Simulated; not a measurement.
## Ir: response to strain

The parent structure is Ir in the fcc (Cu type) structure (space group Fm-3m, No. 225; a = 3.871 Å). Axes: x, y, z lie along the cube axes.

Strains are applied to the cell and any free atomic positions relax; under biaxial strain the out-of-plane vector relaxes too; under stress the whole cell relaxes.

Level of theory: plane-wave PAW DFT at the PBE level (unnamed code 420 eV), without spin-orbit coupling.

Notes on the quantities. energy relative to the base: free energy F; pressure: mean of the normal stresses, compression positive.

```json
[
 {"case": "base", "energy relative to the base": "0 meV/atom", "space group": "Fm-3m (No. 225)", "pressure": "0.0 GPa"},
 {"case": "biaxial strain +1.28 %, plane normal [001], relaxed out of plane", "energy relative to the base": "+9.1 meV/atom", "space group": "I4/mmm (No. 139)", "pressure": "-5.1 GPa"},
 {"case": "uniaxial strain ε_xx = −4.76 %", "energy relative to the base": "(withheld)", "space group": "I4/mmm (No. 139)", "pressure": "(withheld)"},
 {"case": "tensor shear ε_xz = −0.55 %", "energy relative to the base": "+1.4 meV/atom", "space group": "Immm (No. 71)", "pressure": "0.1 GPa"},
 {"case": "tensor shear ε_yz = +0.39 %", "energy relative to the base": "+0.7 meV/atom", "space group": "Immm (No. 71)", "pressure": "0.0 GPa"},
 {"case": "uniaxial stress, 2 GPa compression along x", "energy relative to the base": "+0.4 meV/atom", "space group": "I4/mmm (No. 139)", "pressure": "–"}
]
```

Complete the table.


- uniaxial strain ε_xx = −4.76 %, energy relative to the base: +67 meV/atom
- uniaxial strain ε_xx = −4.76 %, pressure: 19.7 GPa

Without a gap, meshes like the base's 21×21×21 leave anisotropic stresses uncertain by several tenths of a GPa, and small strain energies with them. Beyond what the load breaks, stability against distortions was not tested. All final runs are without spin polarisation.
